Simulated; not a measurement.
Start from TiO₂ in the anatase structure (space group I4_1/amd, No. 141; a = 3.770 Å, c = 9.552 Å). Axes: x, y, z lie along a, b, c of the conventional cell.

Computed with PBEsol (PAW, spin-orbit coupling left out).

The change: an isotropic linear strain of +0.60 %, atoms relaxed at fixed cell.

### Question
Predict the stress tensor and what it implies for the stiffness.

### Answer
Stress of the strained cell less that of the base (GPa, compression positive):
```
  -3.79    0.00    0.00
   0.00   -3.79    0.00
   0.00    0.00   -2.86
```

Then B = −ΔP/(ΔV/V₀) with ΔV/V₀ = 0.0181 gives secant stiffness values (nonlinear terms included at this strain): B (at held cell shape, above the free-shape value) ≈ 192 GPa.

No phonon test of stability was made. The final runs are not spin-polarised.
